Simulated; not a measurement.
(CsPbBr3)8/(CsSnBr3)1 cubic perovskite (001) superlattice on CsSnBr3 (CsPbBr3 and CsSnBr3 held in this type, which need not be the stable form; untilted and non-polar, as the cell's symmetry holds it, where a distortion can lie lower), space group P4/mmm.

```yaml
crystal:
  lattice:
    - [5.89000, 0.00000, 0.00000]
    - [0.00000, 5.89000, 0.00000]
    - [0.00000, 0.00000, 54.19880]
  atoms:
    - { symbol: Cs, position: [0.00000, 0.00000, 0.00019] }
    - { symbol: Br, position: [0.50000, 0.50000, 0.00027] }
    - { symbol: Pb, position: [0.50000, 0.50000, 0.05611] }
    - { symbol: Br, position: [0.50000, 0.00000, 0.05603] }
    - { symbol: Br, position: [0.00000, 0.50000, 0.05603] }
    - { symbol: Cs, position: [0.00000, 0.00000, 0.11174] }
    - { symbol: Br, position: [0.50000, 0.50000, 0.11178] }
    - { symbol: Pb, position: [0.50000, 0.50000, 0.16748] }
    - { symbol: Br, position: [0.50000, 0.00000, 0.16744] }
    - { symbol: Br, position: [0.00000, 0.50000, 0.16744] }
    - { symbol: Cs, position: [0.00000, 0.00000, 0.22315] }
    - { symbol: Br, position: [0.50000, 0.50000, 0.22317] }
    - { symbol: Pb, position: [0.50000, 0.50000, 0.27887] }
    - { symbol: Br, position: [0.50000, 0.00000, 0.27885] }
    - { symbol: Br, position: [0.00000, 0.50000, 0.27885] }
    - { symbol: Cs, position: [0.00000, 0.00000, 0.33456] }
    - { symbol: Br, position: [0.50000, 0.50000, 0.33457] }
    - { symbol: Pb, position: [0.50000, 0.50000, 0.39027] }
    - { symbol: Br, position: [0.50000, 0.00000, 0.39026] }
    - { symbol: Br, position: [0.00000, 0.50000, 0.39026] }
    - { symbol: Cs, position: [0.00000, 0.00000, 0.44597] }
    - { symbol: Br, position: [0.50000, 0.50000, 0.44597] }
    - { symbol: Pb, position: [0.50000, 0.50000, 0.50167] }
    - { symbol: Br, position: [0.50000, 0.00000, 0.50168] }
    - { symbol: Br, position: [0.00000, 0.50000, 0.50168] }
    - { symbol: Cs, position: [0.00000, 0.00000, 0.55738] }
    - { symbol: Br, position: [0.50000, 0.50000, 0.55737] }
    - { symbol: Pb, position: [0.50000, 0.50000, 0.61307] }
    - { symbol: Br, position: [0.50000, 0.00000, 0.61309] }
    - { symbol: Br, position: [0.00000, 0.50000, 0.61309] }
    - { symbol: Cs, position: [0.00000, 0.00000, 0.66879] }
    - { symbol: Br, position: [0.50000, 0.50000, 0.66877] }
    - { symbol: Pb, position: [0.50000, 0.50000, 0.72446] }
    - { symbol: Br, position: [0.50000, 0.00000, 0.72449] }
    - { symbol: Br, position: [0.00000, 0.50000, 0.72449] }
    - { symbol: Cs, position: [0.00000, 0.00000, 0.78020] }
    - { symbol: Br, position: [0.50000, 0.50000, 0.78016] }
    - { symbol: Pb, position: [0.50000, 0.50000, 0.83583] }
    - { symbol: Br, position: [0.50000, 0.00000, 0.83590] }
    - { symbol: Br, position: [0.00000, 0.50000, 0.83590] }
    - { symbol: Cs, position: [0.00000, 0.00000, 0.89175] }
    - { symbol: Br, position: [0.50000, 0.50000, 0.89167] }
    - { symbol: Sn, position: [0.50000, 0.50000, 0.94597] }
    - { symbol: Br, position: [0.50000, 0.00000, 0.94597] }
    - { symbol: Br, position: [0.00000, 0.50000, 0.94597] }
```

All values below come from PBE (plane waves to 420 eV, PAW). Scalar-relativistic, without spin–orbit coupling; in lead halide perovskites it splits the Pb p states, which lowers the conduction band edge and narrows the gap strongly. Its k-point mesh 5×5×1, Fermi–Dirac width 0.01 eV.

Question: List the levels next to the gap at Γ of this cell's own (folded) zone, from the top of the valence band (the table ends after a fixed count of bands, which can cut a degenerate set).

Answer: 
```
band  E − E_v (eV)
----  ------------
v4          -2.059
v3          -2.009
v2          -1.803
v1          -1.693
c1           2.324
c2           2.361
c3           2.820
c4           2.927
```
